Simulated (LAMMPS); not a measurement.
Size series of Ge (diamond structure), shape wire, axis or normal [110], heated in steps at 1.8e+12 K/s, fast enough to overshoot. The wires are periodic along the axis, with a repeat of about 32 Å, and nominally 12, 20 and 30 Å wide, in the order of the table. This potential also melts Ge far above its real melting point, so only the trend with width carries over.

Computed with classical MD, pair style tersoff, file SiCGe.tersoff (SiCGe.tersoff-Si(D)-Ge); code LAMMPS.

| atoms | melting temperature |
|---|---|
| 136 | about 1940 K (steps of 36 K) |
| 408 | about 2270 K (steps of 36 K) |
| 992 | about 2490 K (steps of 36 K) |
